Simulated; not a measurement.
Reference: GaP (F-43m), PBE with spin-orbit coupling, rigid bands (plane waves, PAW); axes and stresses refer to this cell.

```
CELL_PARAMETERS angstrom
      0.00000     2.71923     2.71923
      2.71923     0.00000     2.71923
      2.71923     2.71923     0.00000
ATOMIC_POSITIONS crystal
  Ga 0.00000 0.00000 0.00000
  P  0.25000 0.25000 0.25000
```

The Seebeck coefficient, n-type 1e19 cm⁻³ is -335 μV/K, the band gap is 1.55 eV and the Seebeck coefficient, p-type 1e19 cm⁻³ is 320 μV/K.

Question: After one change the values are Seebeck coefficient, n-type 1e19 cm⁻³ -227 μV/K; band gap 0.43 eV; Seebeck coefficient, p-type 1e19 cm⁻³ 154 μV/K. Name the change that produced these shifts.
A. biaxial stress in (111) of -1.4 GPa (compression positive)
B. biaxial stress in (001) of 2.8 GPa (compression positive)
C. biaxial stress in (001) of 1.4 GPa (compression positive)
D. uniaxial stress along [001] of 7 GPa (compression positive)

Answer: D, uniaxial stress along [001] of 7 GPa (compression positive)

Seebeck coefficients are for the stated density at 300 K, with one relaxation time for all states and whether or not that doping can be reached. Stresses and pressures are the targets of the relaxation.  The structure type is held under load, also where the real crystal would transform.
